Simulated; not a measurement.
Convergence test for YSb (Fm-3m, 2 atoms in the cell)

```
CELL_PARAMETERS angstrom
      0.00000     3.10579     3.10579
      3.10579     0.00000     3.10579
      3.10579     3.10579     0.00000
ATOMIC_POSITIONS crystal
  Y  0.50000 0.50000 0.50000
  Sb 0.00000 0.00000 0.00000
```

Level of theory: PBEsol, default PAW files made with PBE (plane waves).

The starting cell comes from a database of computed structures (which also holds hypothetical and non-ambient phases and stackings), without a prior relaxation at this level. The program's pressure includes its estimate of the finite-basis (Pulay) stress.

Held fixed: kpoints.mp_grid.grid = 6 6 6; hamiltonian.xc = pbesol; hamiltonian.pseudopotentials = {kind: paw} (the program's default PAW files); scf.occupations.method = fermi_dirac; scf.occupations.width = 0.136 eV.

ΔF is the free energy per atom less that of the last row (1e-12 eV).

The runs from 0.1 to 1e-08 eV all take 6 iterations, so the looser thresholds among them aren't what ends the SCF. Their agreement doesn't show that an SCF really stopped at 0.1 eV would be good enough.

| scf.convergence.dr2_threshold | ΔF (meV/atom) | pressure (GPa) | iterations |
|---|---|---|---|
| 0.1 eV | 0.00 | -2.75 | 6 |
| 0.01 eV | 0.00 | -2.75 | 6 |
| 0.001 eV | 0.00 | -2.75 | 6 |
| 0.0001 eV | 0.00 | -2.75 | 6 |
| 1e-05 eV | 0.00 | -2.75 | 6 |
| 1e-06 eV | 0.00 | -2.75 | 6 |
| 1e-08 eV | 0.00 | -2.75 | 6 |
| 1e-10 eV | 0.00 | -2.75 | 7 |
| 1e-12 eV | 0.00 | -2.75 | 8 |

Pressure within 0.1 GPa of the last row: from scf.convergence.dr2_threshold = 0.1 eV on, the coarsest one. The value it settles on is -2.75 GPa at this level of theory and with the other settings as held.

Energy within 2 meV/atom of the last row: from scf.convergence.dr2_threshold = 0.1 eV on, the coarsest one.

Keys are those of the program.
